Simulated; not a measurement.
# How far to go with shifted k-point meshes: KNbO3 (P4mm, 5 atoms in the cell)

```xyz
5
Lattice="3.9999 0.0000 0.0000 0.0000 3.9999 0.0000 0.0000 0.0000 3.9999" Properties=species:S:1:pos:R:3 pbc="T T T"
K      0.0000     0.0000     0.0500
Nb     1.9999     1.9999     1.9999
O      1.9999     0.0000     1.9999
O      0.0000     1.9999     1.9999
O      1.9999     1.9999     0.0000
```

Level of theory: PBEsol, default PAW files made with PBE (plane waves).

Base settings: basis.ecutwfc = 420 eV; kpoints.mp_grid.grid = 6 6 6; hamiltonian.xc = pbesol; hamiltonian.pseudopotentials = {kind: paw} (the program's default PAW files); scf.occupations.method = fermi_dirac; scf.occupations.width = 0.01 eV.

In this ladder: kpoints.mp_grid.shift = 0.5 0.5 0.5.

Shifted meshes do not hold Γ, so a gap read on them misses any band edge there.

Only quantities that move along the ladder and can be compared are tabulated.

The count of work is k-points × plane waves × bands × iterations; it is no time. 

The starting cell has typed, rounded lattice constants, without a prior relaxation at this level. Its lattice was rescaled by up to half a per cent. One atom was moved a little off its site on purpose. The program's pressure includes its estimate of the finite-basis (Pulay) stress.

Steps (kpoints.mp_grid.grid): 2 2 2; 3 3 3; 4 4 4; 5 5 5; 6 6 6; 7 7 7; 8 8 8; 9 9 9; 10 10 10; 11 11 11; 12 12 12; 13 13 13; 15 15 15; 16 16 16; 18 18 18.

What is the coarsest kpoints.mp_grid.grid that holds the free energy within 2 meV/atom of the last step, with all finer ones?

5 5 5, at 0.044 of the last step's count of work; the step before is off by 5.2 meV/atom.

What is the coarsest kpoints.mp_grid.grid that holds the forces within 0.005 eV/Å of the last step, with all finer ones?

3 3 3, at 0.015 of the last step's count of work; the step before is off by 0.012 eV/Å.

```tsv
kpoints.mp_grid.grid	free energy less the last step's (meV/atom)	pressure (GPa)	largest difference of a force vector from the last step's (eV/Å)	gap on the mesh (eV)	count of work / last
2 2 2	-127.26	-2.71	0.012	4.287	0.0025
3 3 3	-23.78	-2.02	0.004	2.734	0.015
4 4 4	-5.21	-1.87	0.002	2.452	0.013
5 5 5	-1.17	-1.84	0.001	2.033	0.044
6 6 6	-0.24	-1.84	0.000	1.972	0.044
7 7 7	-0.09	-1.84	0.000	1.798	0.099
8 8 8	0.00	-1.84	0.000	1.783	0.086
9 9 9	0.03	-1.84	0.000	1.691	0.16
10 10 10	-0.01	-1.84	0.000	1.690	0.19
11 11 11	0.01	-1.84	0.000	1.634	0.31
12 12 12	-0.01	-1.84	0.000	1.637	0.31
13 13 13	0.01	-1.84	0.000	1.600	0.42
15 15 15	0.00	-1.84	0.000	1.578	0.62
16 16 16	0.00	-1.84	0.000	1.583	0.62
18 18 18	0.00	-1.84	0.000	1.568	1.0
```

Keys are those of the program.
